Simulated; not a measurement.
A self-consistent single point of LaO2 (Pm, 6 atoms in the cell) with the unnamed code.

Level of theory: PBEsol, default PAW files made with PBE (plane waves; the unnamed code).

```
CELL_PARAMETERS angstrom
      4.32003     0.00000     0.00000
      0.00000     3.94590     0.00000
     -1.10215     0.00000     6.28707
ATOMIC_POSITIONS crystal
  La 0.80673 0.75000 0.20741
  La 0.19530 0.25000 0.80054
  O  0.17309 0.75000 0.54551
  O  0.82691 0.25000 0.45449
  O  0.25542 0.75000 0.03086
  O  0.74458 0.25000 0.96914
```

Reference input (self-consistent single point, DFT, PBEsol, plane waves, default PAW files made with PBE): basis.ecutwfc = 420 eV; kpoints.mp_grid.grid = 7 7 4; hamiltonian.xc = pbesol; hamiltonian.pseudopotentials = {kind: paw} (the program's default PAW files); scf.occupations.method = gaussian; scf.occupations.width = 0.1 eV. This run's input differs from it in these lines:

Unnamed-code input:
```diff
@@ -16,3 +16,3 @@
 kpoints:
-  mp_grid: { grid: [7, 7, 4] }
+  mp_grid: { grid: [5, 5, 3] }
 hamiltonian:
```

The program printed (abridged):

```
SCF iter   1: F=—  HF=-14570.979088 eV  |F-HF|=—  |Δ(HF+E_count)|=         —  Δρ=1.97e-2  dr2=5.35e-1  ethr=1.77e-3  ⟨swp⟩=5.2  Hψ=3097  notcnv=0  defer=9
all-band conjugate gradients solve this SCF's bands
preconditioner: auto → LDOS
SCF iter   2: F=—  HF=-14570.917402 eV  |F-HF|=—  |Δ(HF+E_count)|=   6.17e-2  Δρ=1.18e-2  dr2=9.00e-2  ethr=1.16e-3  ⟨swp⟩=3.0  Hψ=1321  notcnv=0  defer=17
   [... lines left out ...]
SCF iter   9: F=—  HF=-14570.909477 eV  |F-HF|=—  |Δ(HF+E_count)|=   2.75e-7  Δρ=5.28e-5  dr2=4.12e-6  ethr=2.28e-8  ⟨swp⟩=1.0  Hψ=674  notcnv=0  defer=22
SCF iter  10: F=—  HF=-14570.909477 eV  |F-HF|=—  |Δ(HF+E_count)|=   2.32e-7  Δρ=2.66e-5  dr2=1.08e-6  ethr=8.96e-9  ⟨swp⟩=1.0  Hψ=674  notcnv=0  defer=22
SCF iter  11: F=—  HF=-14570.909476 eV  |F-HF|=—  |Δ(HF+E_count)|=   7.68e-8  Δρ=8.69e-6  dr2=1.01e-7  ethr=2.34e-9  ⟨swp⟩=1.1  Hψ=728  notcnv=0  defer=22
SCF iter  12: F=-14570.909476 eV  HF=-14570.909476 eV  |F-HF|=2.86e-9  |Δ(HF+E_count)|=   1.00e-8  Δρ=1.98e-6  dr2=5.21e-9  ethr=2.17e-10  ⟨swp⟩=15.1  Hψ=3524  notcnv=0
SCF 1 converged in 12 iterations: F = -14570.909476 eV  dr2 = 5.21e-9
Free energy (F): -14570.909476 eV
Internal energy: -14570.861246 eV  (E = F + TS)
E sigma→0 (E₀):  -14570.885361 eV
Entropy (-TS):   -0.048230 eV (-8.038 meV/atom)
Fermi energy:    6.340605 eV
--- Forces (eV/Å), atoms counted from 1 ---
  atom   1  La     0.03747124     0.00000000     0.15620044
  atom   2  La    -0.04898587     0.00000000    -0.46608457
  atom   3  O     -0.35382331     0.00000000    -0.07378134
  atom   4  O      0.39468660     0.00000000     0.16261688
  atom   5  O     -0.07032148     0.00000000     0.09634662
  atom   6  O      0.04099345     0.00000000     0.12469899
--- Stress (GPa, compression-positive) ---
       -5.047130       0.000000      -0.623996
        0.000000      -4.494984       0.000000
       -0.623996       0.000000      -6.399643
  P = ⅓ Tr σ = -5.3139 GPa (-53.139 kbar)
  The stress holds the Pulay correction. Without it, at fixed plane waves, as pw.x and ABINIT print it: P = -5.7920 GPa
```

The run converged in 12 iterations. It was done without spin polarisation: LaO2 has an odd number of electrons per formula unit and holes in its oxygen 2p bands, so a magnetic state, not tried here, may lie lower. Against the reference run the free energy hardly moves (within 1 meV/atom), the pressure moves little (-5.29 to -5.31 GPa) and the largest force goes from 0.453 to 0.469 eV/Å.

The starting cell comes from a database of computed structures (which also holds hypothetical and non-ambient phases and stackings), without a prior relaxation at this level. Its lattice was rescaled by up to half a per cent. One atom was moved a little off its site on purpose. With a pressure of about -5 GPa the cell is away from its equilibrium volume at this level. The unnamed code's pressure includes its estimate of the finite-basis (Pulay) stress.
